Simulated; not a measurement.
# (AlAs)4/(GaP)5 zinc blende (111) superlattice on AlAs

A (111) superlattice of 4 double layers of AlAs and 5 of GaP (both in the zinc blende type), in-plane lattice that of AlAs; the cell holds Al4As4Ga5P5. Offsets are the edge of GaP less that of AlAs.

Levels used, each named beside its values: PBE (plane waves to 420 eV, PAW); HSE06 (plane waves to 420 eV, PAW). Geometries and values that name no level are of the first. No spin–orbit coupling; PBE gaps are too small against experiment. Its k-point mesh 9×9×1, Fermi–Dirac width 0.01 eV. HSE06 ran on meshes of its own (6×6×2); its edges and gaps are taken over the mesh and over extra points off it, mostly where PBE has its edges.

| Quantity | Value |
|---|---|
| period | 28.88 Å |
| in-plane lattice vector | 4.051 Å |
| strain of bulk GaP held on this lattice, in plane and along the normal | +4.04 %, then -1.53 % |
| PBE gap of the superlattice over the mesh and listed points off it | 0.83 eV |
| slope of the mean potential energy in AlAs | +0.6 MV/cm × e |
| slope of the mean potential energy in GaP | -0.9 MV/cm × e |
| valence offset, GaP less AlAs (PBE) | +0.18 eV |
| conduction offset, GaP less AlAs (PBE) | -0.58 eV |
| valence offset, GaP less AlAs (HSE06 edges on the PBE line-up) | +0.22 eV |
| conduction offset, GaP less AlAs (HSE06 edges on the PBE line-up) | -0.44 eV |

```xyz
18
Lattice="4.0508 0.0000 0.0000 -2.0254 3.5081 0.0000 0.0000 0.0000 28.8761" Properties=species:S:1:pos:R:3 pbc="T T T"
Al     0.0000     0.0000     0.0141
As     0.0000     0.0000     2.4942
Al     0.0000     2.3388     3.3231
As     0.0000     2.3388     5.8008
Al     2.0254     1.1694     6.6293
As     2.0254     1.1694     9.1078
Al     0.0000     0.0000     9.9340
As     0.0000     0.0000    12.4091
Ga     0.0000     2.3388    13.2509
P      0.0000     2.3388    15.6360
Ga     2.0254     1.1694    16.3763
P      2.0254     1.1694    18.7668
Ga     0.0000     0.0000    19.5051
P      0.0000     0.0000    21.8954
Ga     0.0000     2.3388    22.6355
P      0.0000     2.3388    25.0254
Ga     2.0254     1.1694    25.7687
P      2.0254     1.1694    28.1674
```
